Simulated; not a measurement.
GaP under load (space group F-43m), the program with PBEsol with spin-orbit coupling, rigid bands. Condition of this run: hydrostatic pressure 5 GPa (the target of the relaxation). Band gap 1.32 eV, N_c = 4.14e19 cm⁻³ and N_v = 2.09e19 cm⁻³ at 300 K, conductivity masses of 0.345 mₑ (electrons) and 0.455 mₑ (holes). Take k_BT = 0.02585 eV.

A film of it is 3 nm thick. Estimate the confinement energies in an infinite well.

ħ²π²/(2m t²) = 0.376 eV·nm²/(m/mₑ × t²) gives 121 meV for electrons and 91.8 meV for holes, so the gap would widen to about 1.53 eV. Finite barriers and nonparabolic bands lower this, and with several valleys or bands the heaviest mass along the normal sets the lowest level, not this average.

What thermal injection velocity √(2k_BT/πm) limits a ballistic channel?

9.16e6 cm/s for electrons and 7.98e6 cm/s for holes, a ratio of √(m_h/m_e) = 1.15, for dilute carriers.

Find the intrinsic carrier density and the intrinsic Fermi level.

n_i = √(N_c N_v) exp(−E_g/2k_BT) = 2.94e19 × exp(−25.53) = 2.4e8 cm⁻³. The level lies (k_BT/2) ln(N_v/N_c) = -9 meV from mid-gap (positive towards the conduction band). Each 0.1 eV added to the gap lowers n_i by a factor of 6.9.

Rigid bands with the computed gap; masses take one relaxation time for all states.
